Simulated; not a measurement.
Input:

```yaml
crystal:
  lattice:
    - [0.00000, 3.09496, 2.87079]
    - [3.09496, 0.00000, 2.87079]
    - [3.09496, 3.09496, 0.00000]
  atoms:
    - { symbol: Zn, position: [0.50000, 0.50000, 0.50000] }
    - { symbol: Te, position: [0.25000, 0.25000, 0.25000] }
```

All values below come from PBEsol with spin-orbit coupling, rigid bands (plane waves, PAW). Condition of this run: uniaxial stress zz = 2 GPa (compression positive) (the target of the relaxation). How the cell was made: cell and atoms relaxed with PBEsol, then loaded as said.

Q: Predict the electron conductivity mass (n e² τ/σ) at 300 K, by direction if it differs.

A: 0.089 (x), 0.089 (y), 0.087 (z) mₑ.

Q: Predict the hole conductivity mass (n e² τ/σ) at 300 K, by direction if it differs.

A: 0.43 (x), 0.43 (y), 0.176 (z) mₑ.

Q: And the band gap?

A: 0.90 eV at this level; semilocal functionals usually fall short of the measured gap.

Rigid bands, one relaxation time for all states, no polarons.
